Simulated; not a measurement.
Defect migration in chalcopyrite CuInS2: interstitial Li, charge state +1. The step: one Li atom jumps by itself; the atom moves 2.24 Å along (-0.25, -0.20, 0.12) of the unit cell; the moving atom starts with neighbours Cu at 2.76, Cu at 2.78, Cu at 2.79; In at 2.97, In at 2.98, In at 3.00; 2 S at 2.35, S at 2.45, S at 2.49 Å and ends with 2 Cu at 2.43; 2 In at 2.81; S at 2.39, 2 S at 2.73, S at 2.74, S at 2.77 Å. A PBE band (plane-wave PAW, one k-point at (0.250, 0.250, 0.250), 64 host sites, 49 SCF runs with any check of the saddle's order, static, no finite-size correction) gives a forward barrier of 0.35 eV. The saddle point's order was not checked. The charge state is imposed; whether it is stable for some Fermi level was not computed. Sites that were not tried may lie lower.

Single points at the band's start and saddle point can refine it. Rough cost of one point, in units of the band's mean SCF on the same machine:

| Level | Cost of one point |
|---|---|
| PBE, a 2×2×2 k-point mesh shifted by half a step | about 4 |
| r2SCAN at 500 eV, one k-point at (0.250, 0.250, 0.250) | about 3 |

### Question
Which of these move the barrier by more than 0.1 eV, and how far does each move it?

### Answer
Not one does. PBE, a 2×2×2 k-point mesh shifted by half a step: 0.00 eV; r2SCAN at 500 eV, one k-point at (0.250, 0.250, 0.250): -0.01 eV. Each functional is compared with PBE at the same k-points.

The program is a code for electronic structure.
